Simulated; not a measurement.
Band structure of Si (P1, 4 atoms in the cell).

```xyz
4
Lattice="3.8313 0.0000 0.0000 -1.9157 3.3180 0.0000 0.0000 0.0000 6.3326" Properties=species:S:1:pos:R:3 pbc="T T T"
Si    -0.0136     2.2107     0.4376
Si     1.9254     1.0908     5.9293
Si     1.8862     1.0939     3.5500
Si     0.0333     2.2406     2.7484
```

Method: LDA (PW92), default PAW files made with PBE (plane waves).

Settings: kpoints.mp_grid.grid = 7 7 4; hamiltonian.xc = lda; hamiltonian.pseudopotentials = {kind: paw} (the program's default PAW files); scf.occupations.method = fermi_dirac; scf.occupations.width = 0.01 eV; kpoints.band_path.npoints = 8.

The starting cell comes from a database of computed structures (which also holds hypothetical and non-ambient phases and stackings), without a prior relaxation at this level. Its atoms were displaced at random from the sites of space group no. 194.

### Question
Predict the gap along the standard path and the places of the band edges.

### Answer
The gap along the path is 0.05 eV, from Γ to M; the smallest direct gap on it is 0.72 eV.

Levels in eV from the top of the valence band on the path, bands 5 to 11:
```json
[
 {"point": "Γ", "5": "-1.61", "6": "-0.73", "7": "-0.26", "8": "0.00", "9": "0.72", "10": "1.59", "11": "1.81"},
 {"point": "M", "5": "-5.00", "6": "-3.32", "7": "-3.23", "8": "-1.65", "9": "0.05", "10": "2.00", "11": "2.47"},
 {"point": "K", "5": "-5.42", "6": "-3.92", "7": "-3.83", "8": "-3.50", "9": "0.42", "10": "4.96", "11": "5.07"},
 {"point": "A", "5": "-1.44", "6": "-1.14", "7": "-0.97", "8": "-0.91", "9": "1.41", "10": "1.60", "11": "2.42"},
 {"point": "L", "5": "-2.84", "6": "-2.81", "7": "-2.70", "8": "-2.51", "9": "0.48", "10": "0.65", "11": "1.25"},
 {"point": "H", "5": "-4.79", "6": "-4.63", "7": "-2.33", "8": "-2.20", "9": "1.12", "10": "1.37", "11": "3.19"}
]
```

Keys are those of the program.
